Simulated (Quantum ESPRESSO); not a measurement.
# A self-consistent single point of BeO (P6_3mc, 8 atoms in the cell) with Quantum ESPRESSO

Method of the run: PBE, GBRV 1.5 ultrasoft (PBE) pseudopotentials (plane waves; Quantum ESPRESSO).

This input was run:

```fortran
&control
   calculation = 'scf'
   prefix = 'beo'
   outdir = './tmp'
   pseudo_dir = './'
   tprnfor = .true.
   tstress = .true.
/
&system
   ibrav = 0
   nat = 8
   ntyp = 2
   ecutwfc = 40
   ecutrho = 200
   occupations = 'smearing'
   smearing = 'gaussian'
   degauss = 0.0147
/
&electrons
   conv_thr = 1.0d-8
/
ATOMIC_SPECIES
Be     9.0122  be_pbe_v1.4.uspp.F.UPF
O     15.9990  o_pbe_v1.2.uspp.F.UPF
CELL_PARAMETERS angstrom
   2.7173113718     0.0000000000     0.0000000000
  -1.3586556859     2.3532606780     0.0000000000
   0.0000000000     0.0000000000     8.8957810000
ATOMIC_POSITIONS crystal
Be    0.0000000000    0.0000000000    0.0000000000
Be    0.0000000000    0.0000000000    0.5000000000
Be    0.6666666667    0.3333333333    0.7501800000
Be    0.3333333333    0.6666666667    0.2501800000
O     0.0000000000    0.0000000000    0.8121600000
O     0.0000000000    0.0000000000    0.3121600000
O     0.6666666667    0.3333333333    0.5632900000
O     0.3333333333    0.6666666667    0.0632900000
K_POINTS automatic
14 14 4  0 0 0
```

Output (repeated stretches shortened):

```
     Message from routine setup:
     using ibrav=0 with symmetry is DISCOURAGED, use correct ibrav instead
     G-vector sticks info
     --------------------
     sticks:   dense  smooth     PW     G-vecs:    dense   smooth      PW
     Sum         367     295     91                18429    13213    2349

     bravais-lattice index     =            0
     lattice parameter (alat)  =       5.1350  a.u.
     unit-cell volume          =     383.8753 (a.u.)^3
     number of atoms/cell      =            8
     number of atomic types    =            2
     number of electrons       =        40.00
     number of Kohn-Sham states=           24
     kinetic-energy cutoff     =      40.0000  Ry
     charge density cutoff     =     200.0000  Ry
     scf convergence threshold =      1.0E-08
     mixing beta               =       0.7000
     number of iterations used =            8  plain     mixing
     Exchange-correlation= SLA  PW   PBE  PBE
                           (   1   4   3   4   0   0   0)

     crystal axes: (cart. coord. in units of alat)
               a(1) = (   1.000000   0.000000   0.000000 )
               a(2) = (  -0.500000   0.866025   0.000000 )
               a(3) = (   0.000000   0.000000   3.273744 )

     reciprocal axes: (cart. coord. in units 2 pi/alat)
               b(1) = (  1.000000  0.577350 -0.000000 )
               b(2) = (  0.000000  1.154701  0.000000 )
               b(3) = (  0.000000 -0.000000  0.305461 )

     ./be_pbe_v1.4.uspp.F.UPF
     Pseudo is Ultrasoft, Zval =  4.0
     Using radial grid of  769 points,  6 beta functions with:
     Q(r) pseudized with 10 coefficients,  rinner =    1.000   1.000   1.000
                                                       1.000   1.000

     ./o_pbe_v1.2.uspp.F.UPF
     Pseudo is Ultrasoft + core correction, Zval =  6.0
     Using radial grid of  737 points,  5 beta functions with:
     Q(r) pseudized with  8 coefficients,  rinner =    0.900   0.900   0.900
                                                       0.900   0.900

     atomic species   valence    mass     pseudopotential
     Be                4.00     9.01220     Be( 1.00)
     O                 6.00    15.99900     O ( 1.00)

     12 Sym. Ops. (no inversion) found ( 6 have fractional translation)

   Cartesian axes

     site n.     atom                  positions (alat units)
         1        Be     tau(   1) = (   0.0000000   0.0000000   0.0000000  )
         2        Be     tau(   2) = (   0.0000000   0.0000000   1.6368719  )
         3        Be     tau(   3) = (   0.5000000   0.2886751   2.4558971  )
         4        Be     tau(   4) = (  -0.0000000   0.5773503   0.8190252  )
         5        O      tau(   5) = (   0.0000000   0.0000000   2.6588037  )
         6        O      tau(   6) = (   0.0000000   0.0000000   1.0219318  )
         7        O      tau(   7) = (   0.5000000   0.2886751   1.8440671  )
         8        O      tau(   8) = (  -0.0000000   0.5773503   0.2071952  )

     number of k points=    72  Gaussian smearing, width (Ry)=  0.0147
                       cart. coord. in units 2pi/alat
        k(    1) = (   0.0000000   0.0000000   0.0000000), wk =   0.0025510
        k(    2) = (   0.0000000   0.0000000   0.0763652), wk =   0.0051020
        k(    3) = (   0.0000000   0.0000000  -0.1527303), wk =   0.0025510
   [... 69 lines left out ...]

     Dense  grid:    18429 G-vectors     FFT dimensions: (  24,  24,  80)

     Smooth grid:    13213 G-vectors     FFT dimensions: (  24,  24,  72)

     Initial potential from superposition of free atoms

     starting charge      39.9994, renormalised to      40.0000

     Self-consistent Calculation

     iteration #  1     ecut=    40.00 Ry     beta= 0.70
     Davidson diagonalization with overlap
     ethr =  1.00E-02,  avg # of iterations =  2.0

     total energy              =    -242.75913270 Ry
     estimated scf accuracy    <       1.11936063 Ry

     iteration #  2     ecut=    40.00 Ry     beta= 0.70
     Davidson diagonalization with overlap
     ethr =  2.80E-03,  avg # of iterations =  2.0

     total energy              =    -243.09717204 Ry
     estimated scf accuracy    <       0.68583821 Ry

     iteration #  3     ecut=    40.00 Ry     beta= 0.70
     Davidson diagonalization with overlap
     ethr =  1.71E-03,  avg # of iterations =  2.0

     total energy              =    -243.20776380 Ry
     estimated scf accuracy    <       0.00805996 Ry

   [... 7 blocks of this kind left out ...]

     iteration # 11     ecut=    40.00 Ry     beta= 0.70
     Davidson diagonalization with overlap
     ethr =  1.23E-10,  avg # of iterations =  2.0

     total energy              =    -243.21113521 Ry
     estimated scf accuracy    <       0.00000002 Ry

     iteration # 12     ecut=    40.00 Ry     beta= 0.70
     Davidson diagonalization with overlap
     ethr =  5.47E-11,  avg # of iterations =  2.0

     End of self-consistent calculation

          k = 0.0000 0.0000 0.0000 (  1629 PWs)   bands (ev):

   -90.5873 -90.5871 -90.5640 -90.5637 -12.5464 -11.8521 -11.7757 -10.8692
    -0.1330   2.5365   2.6090   5.0171   5.0171   5.3879   5.3879   5.4868
     5.4868   5.8518   5.8999   5.8999  13.1952  15.2589  15.5559  17.4111

          k = 0.0000 0.0000 0.0764 (  1624 PWs)   bands (ev):

   -90.5872 -90.5871 -90.5640 -90.5637 -12.4958 -12.1149 -11.4832 -10.9522
     0.0695   1.5139   3.7027   5.0474   5.0474   5.2660   5.2660   5.5495
     5.6148   5.6148   5.8633   5.8633  13.4057  14.6408  16.1481  17.2352

   [... 70 blocks of this kind left out ...]

     the Fermi energy is     9.5084 ev

!    total energy              =    -243.21113521 Ry
     estimated scf accuracy    <          6.4E-09 Ry
     smearing contrib. (-TS)   =      -0.00000000 Ry
     internal energy E=F+TS    =    -243.21113521 Ry

     The total energy is F=E-TS. E is the sum of the following terms:
     one-electron contribution =     -91.42169124 Ry
     hartree contribution      =      50.73370632 Ry
     xc contribution           =     -50.22451592 Ry
     ewald contribution        =    -152.29863437 Ry

     convergence has been achieved in  12 iterations

     Forces acting on atoms (cartesian axes, Ry/au):

     atom    1 type  1   force =     0.00000000   -0.00000000    0.00581650
     atom    2 type  1   force =     0.00000000    0.00000000    0.00581650
     atom    3 type  1   force =     0.00000000    0.00000000   -0.00190970
     atom    4 type  1   force =     0.00000000    0.00000000   -0.00190970
     atom    5 type  2   force =     0.00000000    0.00000000    0.00448497
     atom    6 type  2   force =     0.00000000    0.00000000    0.00448497
     atom    7 type  2   force =    -0.00000000   -0.00000000   -0.00839177
     atom    8 type  2   force =    -0.00000000   -0.00000000   -0.00839177

     Total force =     0.016001     Total SCF correction =     0.000014

          total   stress  (Ry/bohr**3)                   (kbar)     P=      -26.08
  -0.00013844   0.00000000   0.00000000          -20.36        0.00        0.00
   0.00000000  -0.00013844   0.00000000            0.00      -20.36        0.00
   0.00000000   0.00000000  -0.00025503            0.00        0.00      -37.52

   JOB DONE.
```

The run converged in 12 iterations.

The starting cell was generated: these elements placed on a structure prototype, without a prior relaxation; it need not be a known phase or ordering of this composition. Its lattice was rescaled by a random factor within 2.5 % of one.

Cost on one core of a shared machine: roughly 30 s.
